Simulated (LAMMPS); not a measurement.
LAMMPS 22 Jul 2025, classical MD, Tersoff (SiO.tersoff): SiO2, 1536 atoms.

```yaml
task: MD, nve
potential: Tersoff, SiO.tersoff
copies_of_the_repeat_unit: 4×4×4
shape (slab and sphere leave vacuum in the box): bulk
neighbor_skin: 2 Å
neigh_modify: every 1 delay 0 check yes
newton: on (default)
atom_modify sort (bins of 2 Å where set): 1000 (default)
comm_style: brick (default)
box: 29.2 × 29.2 × 29.2 Å
start: generated ideal β-cristobalite lattice, warmed in an untimed run
```

All runs start from one configuration, warmed at this fixed volume for 1000 steps under a thermostat at 1200 K. The run at the shortest step has a mean temperature of 1180 K and a mean pressure of 0.6 GPa.

Each run covers about 2.0 ps at constant energy (mean temperature 1180 K at the shortest step); σ is the standard deviation over the printed steps. Each setting ran once; only counts and results are compared.

Steps tried: 0.5 fs, 1 fs, 2 fs, 2.5 fs, 4 fs, 5 fs, 8 fs, 10 fs, 16 fs, 20 fs, 32 fs.

Task: Choose the longest time step that keeps σ(total energy)/σ(kinetic energy) under 2 %.

Result: 0.5 fs. The run fails or blows up at 4 fs, 5 fs, 8 fs, 10 fs, 16 fs, 20 fs, 32 fs.

```csv
time step,σ(E total)/σ(E kinetic),last minus first total energy (meV/atom),mean temperature (K)
0.5 fs,0.0067,+0.040,1180
1 fs,0.040,+0.28,1180
2 fs,1.1,+9.1,1190
2.5 fs,1.7,+29,1220
4 fs,stops: Lost atoms,—,—
5 fs,stops: Lost atoms,—,—
8 fs,stops: Lost atoms,—,—
10 fs,stops: Lost atoms,—,—
16 fs,stops: Lost atoms,—,—
20 fs,stops: Lost atoms,—,—
32 fs,stops: Lost atoms,—,—
```

The bar is a choice.
